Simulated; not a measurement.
**Several settings converged on HfC (I4mm, 2 atoms in the cell)**

```xyz
2
Lattice="0.0000 2.3316 2.3316 2.3316 0.0000 2.3316 2.3316 2.3316 0.0000" Properties=species:S:1:pos:R:3 pbc="T T T"
Hf     0.0000     0.0000     0.0500
C      2.3316     2.3316     2.3316
```

Base method: LDA (PW92), PAW files made with PBE (plane waves).

Base settings: basis.ecutwfc = 420 eV; kpoints.mp_grid.grid = 12 12 12; hamiltonian.xc = lda; hamiltonian.pseudopotentials = {kind: paw} (the program's default PAW files); scf.occupations.method = fermi_dirac; scf.occupations.width = 0.1 eV.

The count of work is k-points × plane waves × bands × iterations; it is no time. 

**The width of Fermi-Dirac smearing**

In this ladder: kpoints.mp_grid.grid = 20 20 20.

Narrow widths need finer meshes than wide ones, so the last steps can hold mesh noise.

Only quantities that move along the ladder and can be compared are tabulated; pressure and forces are left out, as mesh noise rules them at narrow widths.

```tsv
scf.occupations.width	free energy less the last step's (meV/atom)	energy extrapolated to zero width less the last step's (meV/atom)
1 eV	-478.62	123.79
0.5 eV	-81.02	19.99
0.3 eV	-22.33	3.48
0.2 eV	-7.68	0.81
0.1 eV	0.00	0.00
```

Widest scf.occupations.width that holds the free energy within 5 meV/atom: not settled: the last two steps still differ by 7.7 meV/atom, over half the tolerance, so the ladder does not show it.

Widest scf.occupations.width that holds the energy extrapolated to zero width within 2 meV/atom of the last step, with all finer ones: 0.2 eV; the step before is off by 3.5 meV/atom.

The extrapolation to zero width removes most of the smearing's effect on the energy.

**The width of Methfessel-Paxton smearing**

In this ladder: kpoints.mp_grid.grid = 20 20 20; scf.occupations.method = methfessel_paxton.

Narrow widths need finer meshes than wide ones, so the last steps can hold mesh noise.

Only quantities that move along the ladder and can be compared are tabulated; pressure and forces are left out, as mesh noise rules them at narrow widths.

```tsv
scf.occupations.width	free energy less the last step's (meV/atom)
1 eV	7.52
0.5 eV	0.82
0.3 eV	0.25
0.2 eV	0.15
0.1 eV	0.04
0.05 eV	0.00
```

Widest scf.occupations.width that holds the free energy within 1 meV/atom of the last step, with all finer ones: 0.5 eV; the step before is off by 7.5 meV/atom.

**The mesh under tetrahedron occupations**

In this ladder: scf.occupations.method = tetrahedron; scf.occupations.width = default.

Only quantities that move along the ladder and can be compared are tabulated.

| kpoints.mp_grid.grid | free energy less the last step's (meV/atom) | pressure (GPa) | largest difference of a force vector from the last step's (eV/Å) | count of work / last |
|---|---|---|---|---|
| 5 5 5 | 28.14 | -13.10 | 0.340 | 0.011 |
| 6 6 6 | 11.37 | -13.39 | 0.157 | 0.018 |
| 8 8 8 | 3.57 | -13.49 | 0.073 | 0.036 |
| 10 10 10 | 1.40 | -13.45 | 0.046 | 0.062 |
| 12 12 12 | 0.10 | -13.47 | 0.029 | 0.099 |
| 15 15 15 | 0.03 | -13.46 | 0.015 | 0.18 |
| 18 18 18 | 0.10 | -13.46 | 0.008 | 0.29 |
| 23 23 23 | -0.01 | -13.46 | 0.002 | 0.57 |
| 28 28 28 | 0.00 | -13.46 | 0.000 | 1.0 |

Coarsest kpoints.mp_grid.grid that holds the pressure within 0.2 GPa of the last step, with all finer ones: 6 6 6, at 0.018 of the last step's count of work; the step before is off by 0.36 GPa.

Coarsest kpoints.mp_grid.grid that holds the free energy within 5 meV/atom of the last step, with all finer ones: 8 8 8, at 0.036 of the last step's count of work; the step before is off by 11 meV/atom.

Coarsest kpoints.mp_grid.grid that holds the forces within 0.005 eV/Å of the last step, with all finer ones: 23 23 23; the step before is off by 0.008 eV/Å.

On the base run: the starting cell has typed, rounded lattice constants, without a prior relaxation at this level. Its lattice was rescaled by up to half a per cent. One atom was moved a little off its site on purpose. In the base run, with a pressure of about -13 GPa the cell is away from its equilibrium volume at this level. The program's pressure includes its estimate of the finite-basis (Pulay) stress.

Left out of this page: 4 runs of the series outside the window shown, repeating another row's setting, or not comparable.

Keys are those of the program.
